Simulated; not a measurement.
# GaN: strain along the normal

GaN (zinc blende, F-43m, 11.376 Å³/atom at rest) under an equal strain ε in the (111) plane with the normal axis free, as in a coherent film. PBEsol in a plane-wave DFT program (PAW, default set), 420 eV, 13×13×13 Γ-centred mesh, Fermi-Dirac smearing 0.05 eV; ions are relaxed within the symmetry of each cell.

Here s stands for strain and y for normal strain.

| strain (%) | normal strain (%) |
|---|---|
| -1.25 | 0.57 |
| -0.83 | 0.38 |
| -0.42 | 0.19 |
| 0.00 | 0.00 |
| 0.42 | -0.18 |
| 0.83 | -0.37 |
| 1.25 | -0.55 |
| 2.50 | ? |

### Question
Fit y against s with a straight line, and predict the withheld value at s = 2.50.

### Answer
Means: s 0, y 0.006. About the means, the sum of products is -2.1779 and the sum of squares of s is 4.8556; the slope is their ratio. Least squares gives y = 0.006 - 0.4485·s. Residuals (row less fit): 0.003, 0.002, -0.004, -0.006, 0.002, -0.004, 0.005; standard error 0.005 (degrees of freedom: 5). The slope, -0.45, is the elastic response of the normal axis. At the withheld row, y = 0.006 - 0.4485 × 2.50 = -1.115%. The calculation gives -1.07%, 0.045% above the prediction (2.7 % of the range of y in the table, the withheld value included). The row lies outside the fitted rows, so this is an extrapolation. The fitted rows stray from the line by less than one unit of the last printed digit, so rounding nearly hides the curvature there.

One order more, fitted to all 13 runs of the series, follows each within 0.01, so the miss is the next term of a smooth law. GaN is here a metastable form; wurtzite is the usual one. Rows are the converged runs of the series near zero and its far end; series whose fitted rows scatter by over a few per cent of the range, as at a crossing or softening among them, aren't shown in this form. Most that stay on the fit to the last digits aren't either.
